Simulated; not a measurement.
## A computed series for Ca: pressure series

The reference is Ca in the fcc (Cu type) structure (space group Fm-3m, No. 225; a = 5.527 Å).

Cell and atoms are relaxed at each pressure.

Level of theory: PBE, no SOC.

```
variant              density  shortest interatomic distance
----------------  ----------  -----------------------------
base              1.58 g/cm³                        3.908 Å
pressure −2 GPa   1.36 g/cm³                        4.104 Å
pressure −1 GPa   1.48 g/cm³                        3.992 Å
pressure 0.3 GPa  (withheld)                     (withheld)
pressure 0.7 GPa  1.64 g/cm³                        3.858 Å
pressure 1.5 GPa  1.70 g/cm³                        3.809 Å
pressure 3 GPa    1.81 g/cm³                        3.730 Å
pressure 5 GPa    1.95 g/cm³                        3.644 Å
pressure 7.5 GPa  2.09 g/cm³                        3.558 Å
pressure 10 GPa   2.22 g/cm³                        3.488 Å
```

Question: What belongs in the blanks?

Answer: 
- pressure 0.3 GPa, density: 1.60 g/cm³
- pressure 0.3 GPa, shortest interatomic distance: 3.886 Å

Load acts through the strain it causes; cell and atoms are relaxed under it. Whether these cells are dynamically stable was not tested. Competing high-pressure phases were not computed.
